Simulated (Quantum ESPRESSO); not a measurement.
Output of a Quantum ESPRESSO run (abridged):

```
     Message from routine setup:
     using ibrav=0 with symmetry is DISCOURAGED, use correct ibrav instead
     G-vector sticks info
     --------------------
     sticks:   dense  smooth     PW     G-vecs:    dense   smooth      PW
     Sum         673     673    199                20085    20085    3259

     bravais-lattice index     =            0
     lattice parameter (alat)  =       5.3549  a.u.
     unit-cell volume          =     189.6116 (a.u.)^3
     number of atoms/cell      =            2
     number of atomic types    =            2
     number of electrons       =        28.00
     number of Kohn-Sham states=           18
     kinetic-energy cutoff     =      85.0000  Ry
     charge density cutoff     =     340.0000  Ry
     scf convergence threshold =      1.0E-11
     mixing beta               =       0.7000
     number of iterations used =            8  plain     mixing
     Exchange-correlation= PBESOL
                           (   1   4  10   8   0   0   0)

     crystal axes: (cart. coord. in units of alat)
               a(1) = (   1.000000   0.000000   0.000000 )
               a(2) = (  -0.500000   0.866025   0.000000 )
               a(3) = (   0.000000   0.000000   1.425840 )

     reciprocal axes: (cart. coord. in units 2 pi/alat)
               b(1) = (  1.000000  0.577350 -0.000000 )
               b(2) = (  0.000000  1.154701  0.000000 )
               b(3) = (  0.000000 -0.000000  0.701341 )

     ./Ga.upf
     Pseudo is Norm-conserving + core correction, Zval = 13.0
     Using radial grid of 1902 points,  6 beta functions with:

     ./Tc.upf
     Pseudo is Norm-conserving + core correction, Zval = 15.0
     Using radial grid of 1474 points,  6 beta functions with:

     atomic species   valence    mass     pseudopotential
     Ga               13.00    69.72300     Ga( 1.00)
     Tc               15.00    97.90720     Tc( 1.00)

     12 Sym. Ops. (no inversion) found

   Cartesian axes

     site n.     atom                  positions (alat units)
         1        Ga     tau(   1) = (   0.5000000   0.2886751   0.7129199  )
         2        Tc     tau(   2) = (  -0.0000000   0.5773503   0.0000000  )

   Crystallographic axes

     site n.     atom                  positions (cryst. coord.)
         1        Ga     tau(   1) = (  0.6666667  0.3333333  0.5000000  )
         2        Tc     tau(   2) = (  0.3333333  0.6666667  0.0000000  )

     number of k points=    64  Fermi-Dirac smearing, width (Ry)=  0.0100
                       cart. coord. in units 2pi/alat
        k(    1) = (   0.0000000   0.0000000   0.0000000), wk =   0.0023613
        k(    2) = (   0.0000000   0.0000000   0.1001916), wk =   0.0047226
        k(    3) = (   0.0000000   0.0000000   0.2003832), wk =   0.0047226
   [... 61 lines left out ...]

     Dense  grid:    20085 G-vectors     FFT dimensions: (  32,  32,  45)

     Initial potential from superposition of free atoms

     starting charge      27.9969, renormalised to      28.0000

     Self-consistent Calculation

     iteration #  1     ecut=    85.00 Ry     beta= 0.70
     Davidson diagonalization with overlap

---- Real-time Memory Report at c_bands before calling an iterative solver
            96 MiB given to the printing process from OS
            60 MiB allocation reported by mallinfo(arena+hblkhd)
------------------
     ethr =  1.00E-02,  avg # of iterations =  3.2

     Threshold (ethr) on eigenvalues was too large:
     Diagonalizing with lowered threshold

     Davidson diagonalization with overlap

---- Real-time Memory Report at c_bands before calling an iterative solver
            99 MiB given to the printing process from OS
            62 MiB allocation reported by mallinfo(arena+hblkhd)
------------------
     ethr =  3.93E-04,  avg # of iterations =  2.0

     total energy              =    -322.30826421 Ry
     estimated scf accuracy    <       0.11090778 Ry

     iteration #  2     ecut=    85.00 Ry     beta= 0.70
     Davidson diagonalization with overlap

---- Real-time Memory Report at c_bands before calling an iterative solver
           102 MiB given to the printing process from OS
            68 MiB allocation reported by mallinfo(arena+hblkhd)
------------------
     ethr =  3.96E-04,  avg # of iterations =  2.5

     total energy              =    -322.30981680 Ry
     estimated scf accuracy    <       0.24267142 Ry

     iteration #  3     ecut=    85.00 Ry     beta= 0.70
     Davidson diagonalization with overlap

---- Real-time Memory Report at c_bands before calling an iterative solver
           103 MiB given to the printing process from OS
            69 MiB allocation reported by mallinfo(arena+hblkhd)
------------------
     ethr =  3.96E-04,  avg # of iterations =  2.2

     total energy              =    -322.35930311 Ry
     estimated scf accuracy    <       0.00626011 Ry

   [... 5 blocks of this kind left out ...]

     iteration #  9     ecut=    85.00 Ry     beta= 0.70
     Davidson diagonalization with overlap

---- Real-time Memory Report at c_bands before calling an iterative solver
           107 MiB given to the printing process from OS
            72 MiB allocation reported by mallinfo(arena+hblkhd)
------------------
     ethr =  6.60E-13,  avg # of iterations =  3.0

     total energy              =    -322.36053032 Ry
     estimated scf accuracy    <          1.4E-11 Ry

     iteration # 10     ecut=    85.00 Ry     beta= 0.70
     Davidson diagonalization with overlap

---- Real-time Memory Report at c_bands before calling an iterative solver
           108 MiB given to the printing process from OS
            73 MiB allocation reported by mallinfo(arena+hblkhd)
------------------
     ethr =  1.00E-13,  avg # of iterations =  2.2

     End of self-consistent calculation

          k = 0.0000 0.0000 0.0000 (  2537 PWs)   bands (ev):

   -47.5755 -19.6886 -19.3066 -19.3066   4.2757   4.3790   4.3790   4.5474
     4.5474   7.8794  14.8651  17.6525  17.6525  18.0091  19.8043  19.8043
    25.6254  31.9699

     occupation numbers
     1.0000   1.0000   1.0000   1.0000   1.0000   1.0000   1.0000   1.0000
     1.0000   1.0000   1.0000   0.9999   0.9999   0.9992   0.0024   0.0024
     0.0000   0.0000

          k = 0.0000 0.0000 0.1002 (  2507 PWs)   bands (ev):

   -47.5753 -19.6925 -19.3066 -19.3066   4.2819   4.3767   4.3767   4.5481
     4.5481   8.0997  14.5810  17.5822  17.6783  17.6783  19.7631  19.7631
    26.5335  31.9449

     occupation numbers
     1.0000   1.0000   1.0000   1.0000   1.0000   1.0000   1.0000   1.0000
     1.0000   1.0000   1.0000   1.0000   0.9999   0.9999   0.0033   0.0033
     0.0000   0.0000

   [... 62 blocks of this kind left out ...]

     the Fermi energy is    18.9857 ev

!    total energy              =    -322.36053032 Ry
     estimated scf accuracy    <          1.7E-13 Ry
     smearing contrib. (-TS)   =      -0.00736795 Ry
     internal energy E=F+TS    =    -322.35316238 Ry

     The total energy is F=E-TS. E is the sum of the following terms:
     one-electron contribution =     -61.63964335 Ry
     hartree contribution      =      56.21262860 Ry
     xc contribution           =     -68.59499085 Ry
     ewald contribution        =    -248.33115678 Ry

     convergence has been achieved in  10 iterations

     Forces acting on atoms (cartesian axes, Ry/au):

     atom    1 type  1   force =     0.00000000    0.00000000    0.00000000
     atom    2 type  2   force =     0.00000000    0.00000000    0.00000000

     Total force =     0.000000     Total SCF correction =     0.000000

          total   stress  (Ry/bohr**3)                   (kbar)     P=       36.93
   0.00017358   0.00000000  -0.00000000           25.53        0.00       -0.00
   0.00000000   0.00017358   0.00000000            0.00       25.53        0.00
  -0.00000000   0.00000000   0.00040596           -0.00        0.00       59.72

   JOB DONE.
```

Question: Write an input that gives this output.

Answer: Other spellings and defaults could give the same log, and not every line can be read from it. The input that was run (DFT, PBEsol, plane waves, PseudoDojo standard norm-conserving (PBESOL) pseudopotentials):

```fortran
&control
  calculation = 'scf',
  prefix = 'pwscf',
  outdir = './out',
  pseudo_dir = './',
  verbosity = 'high',
  tprnfor = .true.,
  tstress = .true.,
/
&system
  ibrav = 0,
  nat = 2,
  ntyp = 2,
  ecutwfc = 85,
  occupations = 'smearing',
  smearing = 'fermi-dirac',
  degauss = 0.0099958,
/
&electrons
  conv_thr = 1.0e-11,
/
ATOMIC_SPECIES
Ga    69.7230  Ga.upf
Tc    97.9072  Tc.upf
CELL_PARAMETERS angstrom
   2.8337116657     0.0000000000     0.0000000000
  -1.4168558329     2.4540662895     0.0000000000
   0.0000000000     0.0000000000     4.0404190000
ATOMIC_POSITIONS crystal
Ga    0.6666666667    0.3333333333    0.5000000000
Tc    0.3333333333    0.6666666667    0.0000000000
K_POINTS automatic
11 11 7  0 0 0
```

The starting cell comes from a database of computed structures (which also holds hypothetical and non-ambient phases and stackings), without a prior relaxation at this level. Its lattice was rescaled by a random factor within 2.5 % of one. Spin polarisation is off. With a pressure of about 4 GPa the cell is away from its equilibrium volume at this level.
